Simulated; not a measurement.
Start from MgSe in the rock salt structure (space group Fm-3m, No. 225; a = 5.508 Å). Axes: x, y, z lie along the cube axes.

All numbers come from DFT with PBE, PAW potentials and a 420 eV plane-wave cutoff, spin-orbit coupling left out.

Base values:

- Smallest direct gap = 2.40 eV

The change: biaxial strain −2.50 %, plane normal [111], relaxed out of plane (Cartesian); in-plane vectors clamped, the third vector and the atoms free.

What happens to the smallest direct gap and ratio −ε⊥/ε∥?

The smallest direct gap increases by 0.073 eV (2.40 eV → 2.48 eV); the ratio −ε⊥/ε∥ comes out as 0.56.

Stability against distortions was not tested.
